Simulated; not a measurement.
Consider an 18-atom supercell of WSi₂ (space group I4/mmm, No. 139; a = 3.2294 Å, c = 7.8677 Å) at its relaxed geometry.

All numbers come from plane-wave PAW DFT at the PBE level (unnamed code 420 eV), no SOC, earlier PAW set.

Before the change:

The mean distance from the defect site to its nearest host atoms comes out as 2.60 Å and the pressure is 0.0 GPa.

Perturbation: one Si atom is replaced by W, atoms relaxed at fixed cell, starting from a slightly rattled geometry.

**Question.** Predict the new mean distance from the defect site to its nearest host atoms, pressure and largest displacement of a host atom from its site in the perfect cell.

**Answer.** The mean distance from the defect site to its nearest host atoms is nearly the same (2.60 Å against 2.61 Å); the pressure goes from zero to 7.2 GPa; the largest displacement of a host atom from its site in the perfect cell amounts to 0.04 Å.

In so small a cell the defect repeats every few ångströms: this is an ordered compound, not a dilute defect. All final runs are without spin polarisation. The defect cell is not spin-polarised.
